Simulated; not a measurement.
## Energy of hypothetical PtS-type CdSe (space group No. 131) less that of zinc-blende CdSe, by level of theory

No measured value is used here.

| level (code) | value (meV/atom) |
|---|---|
| PBE | 309 |
| PBEsol | 327 |
| PBE-D3(BJ) | ___ |

Task: Complete the blanks.

Result: 
- PBE-D3(BJ), value (meV/atom): 321

Each level is taken at its own relaxed cell. The program's density-functional and Hartree–Fock values are scalar-relativistic unless marked +SOC, with PAW data made under PBE.
